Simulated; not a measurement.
Structure of liquid or glassy (it is in mid-quench) Si36N48 (periodic cell): The frame is taken from the quench, at a set temperature of 2392 K (mean kinetic temperature of the ramp that ends there 2561 K), run with the CHGNet potential and a short-range wall. N atoms were pushed apart under 1.9 Å during the dynamics, to hinder bonds among them. The volume is set by the preparation, not predicted. It is a model cell: composition and starting density were chosen by hand, and all elements were melted together. Levels lie close to the Fermi energy in this frame, and no moments were tried. The stretch lasted under a few ps.

```yaml
crystal:
  lattice:
    - [9.87483, 0.00000, 0.00000]
    - [0.00000, 9.87483, 0.00000]
    - [0.00000, 0.00000, 9.87483]
  atoms:
    - { symbol: Si, position: [0.88335, 0.80528, 0.16149] }
    - { symbol: Si, position: [0.69573, 0.05151, 0.69524] }
    - { symbol: Si, position: [0.11591, 0.49542, 0.81828] }
    - { symbol: Si, position: [0.02544, 0.39568, 0.45646] }
    - { symbol: Si, position: [0.84970, 0.52638, 0.94648] }
    - { symbol: Si, position: [0.62961, 0.16284, 0.24939] }
    - { symbol: Si, position: [0.12574, 0.98780, 0.70529] }
    - { symbol: Si, position: [0.32979, 0.12675, 0.25786] }
    - { symbol: Si, position: [0.29586, 0.40656, 0.37147] }
    - { symbol: Si, position: [0.17674, 0.85272, 0.25629] }
    - { symbol: Si, position: [0.53304, 0.47219, 0.28128] }
    - { symbol: Si, position: [0.65804, 0.68161, 0.06314] }
    - { symbol: Si, position: [0.43100, 0.18735, 0.99788] }
    - { symbol: Si, position: [0.50940, 0.56347, 0.84087] }
    - { symbol: Si, position: [0.47488, 0.88045, 0.78919] }
    - { symbol: Si, position: [0.07893, 0.67214, 0.42687] }
    - { symbol: Si, position: [0.71171, 0.24350, 0.93071] }
    - { symbol: Si, position: [0.51362, 0.31033, 0.72433] }
    - { symbol: Si, position: [0.19703, 0.25330, 0.65899] }
    - { symbol: Si, position: [0.71486, 0.31828, 0.50724] }
    - { symbol: Si, position: [0.03051, 0.71605, 0.72897] }
    - { symbol: Si, position: [0.52659, 0.59179, 0.56214] }
    - { symbol: Si, position: [0.06730, 0.57844, 0.17381] }
    - { symbol: Si, position: [0.91117, 0.95828, 0.90307] }
    - { symbol: Si, position: [0.59639, 0.80016, 0.24910] }
    - { symbol: Si, position: [0.79396, 0.92034, 0.38540] }
    - { symbol: Si, position: [0.30893, 0.45158, 0.06634] }
    - { symbol: Si, position: [0.33275, 0.86296, 0.51452] }
    - { symbol: Si, position: [0.42058, 0.84286, 0.03587] }
    - { symbol: Si, position: [0.96091, 0.11366, 0.51994] }
    - { symbol: Si, position: [0.80827, 0.63103, 0.47445] }
    - { symbol: Si, position: [0.07968, 0.23075, 0.95242] }
    - { symbol: Si, position: [0.02577, 0.07352, 0.18080] }
    - { symbol: Si, position: [0.87661, 0.33339, 0.09895] }
    - { symbol: Si, position: [0.43832, 0.07558, 0.57110] }
    - { symbol: Si, position: [0.27730, 0.64114, 0.95616] }
    - { symbol: N, position: [0.27934, 0.76996, 0.10206] }
    - { symbol: N, position: [0.94042, 0.57857, 0.79865] }
    - { symbol: N, position: [0.27983, 0.27379, 0.02396] }
    - { symbol: N, position: [0.21991, 0.78608, 0.41435] }
    - { symbol: N, position: [0.28846, 0.23151, 0.39603] }
    - { symbol: N, position: [0.62491, 0.60931, 0.19497] }
    - { symbol: N, position: [0.94645, 0.54796, 0.40517] }
    - { symbol: N, position: [0.96128, 0.70617, 0.53970] }
    - { symbol: N, position: [0.63247, 0.20745, 0.61447] }
    - { symbol: N, position: [0.91708, 0.50490, 0.14851] }
    - { symbol: N, position: [0.18536, 0.39752, 0.54439] }
    - { symbol: N, position: [0.92429, 0.96201, 0.08790] }
    - { symbol: N, position: [0.77530, 0.05776, 0.85705] }
    - { symbol: N, position: [0.94422, 0.04593, 0.36431] }
    - { symbol: N, position: [0.37061, 0.51231, 0.94151] }
    - { symbol: N, position: [0.73205, 0.23016, 0.09826] }
    - { symbol: N, position: [0.45616, 0.73318, 0.89870] }
    - { symbol: N, position: [0.19329, 0.67343, 0.79199] }
    - { symbol: N, position: [0.98383, 0.87430, 0.75900] }
    - { symbol: N, position: [0.54178, 0.23789, 0.88598] }
    - { symbol: N, position: [0.88012, 0.30378, 0.52222] }
    - { symbol: N, position: [0.60609, 0.85376, 0.09236] }
    - { symbol: N, position: [0.18096, 0.04553, 0.21307] }
    - { symbol: N, position: [0.38388, 0.72847, 0.62098] }
    - { symbol: N, position: [0.17338, 0.53270, 0.33649] }
    - { symbol: N, position: [0.65929, 0.54656, 0.91548] }
    - { symbol: N, position: [0.82107, 0.05444, 0.58733] }
    - { symbol: N, position: [0.14194, 0.53605, 0.03516] }
    - { symbol: N, position: [0.43852, 0.49532, 0.42822] }
    - { symbol: N, position: [0.38546, 0.00040, 0.42748] }
    - { symbol: N, position: [0.69949, 0.55294, 0.54723] }
    - { symbol: N, position: [0.02097, 0.74810, 0.26002] }
    - { symbol: N, position: [0.36351, 0.22075, 0.65810] }
    - { symbol: N, position: [0.07380, 0.05857, 0.87451] }
    - { symbol: N, position: [0.40022, 0.97256, 0.94197] }
    - { symbol: N, position: [0.64580, 0.01718, 0.34817] }
    - { symbol: N, position: [0.48033, 0.13821, 0.17002] }
    - { symbol: N, position: [0.01155, 0.23022, 0.10650] }
    - { symbol: N, position: [0.81722, 0.74430, 0.01321] }
    - { symbol: N, position: [0.55858, 0.94153, 0.66453] }
    - { symbol: N, position: [0.67826, 0.31821, 0.32348] }
    - { symbol: N, position: [0.77053, 0.77467, 0.32540] }
    - { symbol: N, position: [0.09287, 0.12714, 0.60832] }
    - { symbol: N, position: [0.12087, 0.31945, 0.79976] }
    - { symbol: N, position: [0.84105, 0.35571, 0.90062] }
    - { symbol: N, position: [0.29834, 0.94536, 0.68259] }
    - { symbol: N, position: [0.39750, 0.42710, 0.19743] }
    - { symbol: N, position: [0.47638, 0.48204, 0.69462] }
```

Calculation: PBE, scalar-relativistic without spin-orbit coupling (plane waves to 420 eV, PAW). Sampling: the zone centre alone; Fermi-Dirac width 0.1 eV; no spin polarisation. One k-point is coarse where levels lie close to the Fermi energy, as here: forces can move by some tenths of an eV/Å on a denser mesh.

Question: What static pressure (without the ions' kinetic part) does the frame have on this sampling and cutoff?

Answer: 1.62 GPa

Question: Give the forces on the atoms.

Answer: 
```tsv
atom	Fx	Fy	Fz
Si1	0.33	0.70	-1.17
Si2	1.88	-0.11	0.72
Si3	-2.17	1.22	-0.78
Si4	-0.95	1.90	1.23
Si5	-2.16	2.90	-2.79
Si6	2.37	0.29	-0.88
Si7	0.06	0.19	5.19
Si8	-0.59	1.01	3.99
Si9	-0.11	-0.12	1.57
Si10	1.56	-0.13	-1.97
Si11	2.60	0.45	0.49
Si12	2.17	0.98	-10.04
Si13	-4.07	-4.10	2.81
Si14	-0.29	1.25	2.78
Si15	-7.80	-0.94	2.72
Si16	1.95	-1.83	-3.09
Si17	1.56	-3.54	-0.14
Si18	-3.05	-2.02	-2.23
Si19	0.12	3.13	-2.49
Si20	0.14	0.48	-3.41
Si21	-2.01	-1.07	-0.12
Si22	-4.99	-0.68	-1.04
Si23	-0.38	-0.44	5.86
Si24	2.48	2.26	-0.04
Si25	-0.91	0.30	5.04
Si26	0.55	12.40	4.23
Si27	-4.19	-9.48	4.56
Si28	0.18	-1.97	2.56
Si29	2.24	-0.20	1.53
Si30	-5.57	2.17	-1.97
Si31	7.73	3.19	-4.26
Si32	5.04	-3.57	-3.99
Si33	-4.96	0.21	1.85
Si34	-1.75	0.58	0.59
Si35	-1.25	1.00	2.16
Si36	-4.05	9.02	-1.77
N37	-0.62	-0.30	1.01
N38	2.42	-1.06	1.17
N39	-1.30	-1.01	-0.30
N40	-2.26	0.81	-1.61
N41	0.38	0.91	-3.81
N42	-3.56	-3.56	7.37
N43	-1.25	-3.67	-0.87
N44	0.18	3.67	5.88
N45	-2.95	2.22	2.14
N46	-3.51	-2.94	-3.12
N47	-2.81	-0.45	0.81
N48	0.62	-0.93	1.25
N49	-2.66	1.80	-0.52
N50	0.19	-1.87	-4.04
N51	5.78	0.13	-6.73
N52	-0.47	-0.41	2.33
N53	0.60	-0.37	-2.31
N54	-1.16	-2.95	0.96
N55	0.36	-0.07	-0.32
N56	2.45	2.33	-2.44
N57	5.21	-0.68	-0.65
N58	-2.21	-0.57	-1.28
N59	4.09	-4.82	0.65
N60	5.22	-1.60	-1.69
N61	-1.73	0.25	-3.18
N62	1.87	1.99	2.48
N63	0.17	-4.41	-1.87
N64	4.16	-0.79	-3.72
N65	3.55	1.45	1.01
N66	0.38	0.30	-1.23
N67	-6.48	-3.47	2.72
N68	2.48	0.21	-3.01
N69	3.98	-1.08	0.96
N70	-0.58	2.27	1.71
N71	1.33	5.19	-3.02
N72	2.06	-1.76	-1.07
N73	-1.59	0.25	-1.98
N74	-0.09	0.54	1.17
N75	1.15	-2.41	0.35
N76	3.16	4.18	-1.97
N77	-2.45	1.71	2.76
N78	-0.13	-4.27	-1.11
N79	3.03	-1.00	0.81
N80	-0.49	2.68	2.03
N81	1.35	-0.72	2.45
N82	-1.18	0.35	-1.16
N83	0.11	-0.28	2.06
N84	1.43	-1.24	1.25
```
(forces in eV/Å)
